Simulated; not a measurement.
Input and output of a self-consistent single point for FeSb (P3m1, 4 atoms in the cell) (unnamed code).

Computed with LDA (PW92), default PAW files made with PBE (plane waves; the unnamed code).

```yaml
crystal:
  lattice:
    - [3.99474, 0.00000, 0.00000]
    - [-1.99737, 3.45954, 0.00000]
    - [0.00000, 0.00000, 4.99466]
  atoms:
    - { symbol: Fe, position: [0.00000, 0.00000, 0.01001], spin: 4.0 }
    - { symbol: Fe, position: [0.00000, 0.00000, 0.50000], spin: 4.0 }
    - { symbol: Sb, position: [0.66667, 0.33333, 0.25000] }
    - { symbol: Sb, position: [0.33333, 0.66667, 0.75000] }
```
(The spins are starting values, not results.)

Reference input (self-consistent single point, DFT, LDA (PW92), plane waves, default PAW files made with PBE): basis.ecutwfc = 420 eV; kpoints.mp_grid.grid = 7 7 5; hamiltonian.xc = lda; hamiltonian.pseudopotentials = {kind: paw} (the program's default PAW files); magnetization.spin_polarized = true; scf.occupations.method = fermi_dirac; scf.occupations.width = 0.1 eV. This run's input differs from it in these lines:

Unnamed-code input:
```diff
@@ -14,3 +14,3 @@
   mp_grid:
-    grid: [7, 7, 5]
+    grid: [12, 12, 8]
 hamiltonian:
@@ -23,4 +23,4 @@
   occupations:
-    method: fermi_dirac
-    width: 0.1 eV
+    method: methfessel_paxton
+    width: 0.3 eV
 output:
```

Output, abridged:

```
SCF iter   1: F=—  HF=-21511.196737 eV  |F-HF|=—  |Δ(HF+E_count)|=         —  Δρ=1.41e-1 (↑1.41e-1 ↓1.20e-1)  dr2=1.47e0  dr2_m=1.05e1  M=3.410 μB ∫|m|=3.910 μB  β_m=0.30  ethr=2.34e-3  ⟨swp⟩=1.0  Hψ=56828  notcnv=0
Mixer restart at iter 1: flushing history
all-band conjugate gradients solve this SCF's bands
preconditioner: auto → Kerker (q_TF=auto, 2.680 Å⁻¹)
spin=Collinear: Kerker preconditioning applied to the charge; magnetization (m = ρ↑ − ρ↓) channel mixes plain (no charge-response kernel on spin).
   [... lines left out ...]
SCF iter  17: F=—  HF=-21511.708394 eV  |F-HF|=—  |Δ(HF+E_count)|=   2.95e-7  S|Δr|=    0.00e0  Δρ=7.57e-6 (↑7.57e-6 ↓5.81e-6)  dr2=1.00e-7  dr2_m=1.50e-9  M=2.340 μB ∫|m|=2.754 μB  β_m=0.95  ethr=1.61e-10  ⟨swp⟩=8.5  Hψ=53680  notcnv=0
SCF iter  18: F=-21511.708394 eV  HF=-21511.708394 eV  |F-HF|=4.98e-8  |Δ(HF+E_count)|=   2.41e-9  S|Δr|=    0.00e0  Δρ=4.93e-6 (↑3.83e-6 ↓4.93e-6)  dr2=5.40e-8  dr2_m=7.25e-10  M=2.340 μB ∫|m|=2.754 μB  ethr=1.61e-10  ⟨swp⟩=3.0  Hψ=28379  notcnv=0
SCF 1 converged in 18 iterations: F = -21511.708394 eV  dr2 = 5.40e-8
Stability not checked (fill_not_monotonic)
Magnetization: 2.3400 μB (32.1700 up, 29.8300 down)
Absolute magnetization: 2.7546 μB (∫|ρ↑−ρ↓|, with the PAW one-centre terms)
Spin contamination: 0.0614 ħ² per cell (⟨S²⟩ above its minimum at these occupations)
Per-site moments (μB) at R_I (Å): [(1.2352301685374623, 1.0095231913507126), (1.2383545368156705, 1.0095231913507126), (-0.04449871945463479, 1.0721904677588854), (-0.04826893239768026, 1.0818569503255946)]
Free energy (F): -21511.708394 eV
Internal energy: -21511.715598 eV  (E = F + TS)
E sigma→0 (E₀):  -21511.710195 eV
   [... lines left out ...]
Fermi energy:    14.937924 eV
   [... lines left out ...]
  atom   4  Sb     0.00000000    -0.00000000     0.07937235
--- Stress (GPa, compression-positive) ---
       -7.983431       0.000000       0.000000
        0.000000      -7.983431       0.000000
        0.000000       0.000000      -7.937867
  P = ⅓ Tr σ = -7.9682 GPa (-79.682 kbar)
  The stress holds the Pulay correction. Without it, at fixed plane waves, as pw.x and ABINIT print it: P = -8.0678 GPa
```

The run converged in 18 iterations. Against the reference run the free energy goes up by 15.6 meV/atom, which comes from the changed smearing term (−TS goes from -0.133 to 0.007 eV per cell): the energy extrapolated to zero smearing goes slightly down, from -21511.704 to -21511.710 eV per cell. The pressure goes from -7.61 to -7.97 GPa, the largest force hardly changes (0.314 to 0.308 eV/Å) and the size of the net moment stays at 0.59 μB/atom.

The starting cell comes from a database of computed structures (which also holds hypothetical and non-ambient phases and stackings), without a prior relaxation at this level. Its lattice was rescaled by up to half a per cent. One atom was moved a little off its site on purpose. The magnetic order is the one reached from the typed start; others were not searched systematically. With a pressure of about -8 GPa the cell is away from its equilibrium volume at this level. The unnamed code's pressure includes its estimate of the finite-basis (Pulay) stress.

Cost on one core of a shared machine: roughly 70 s.
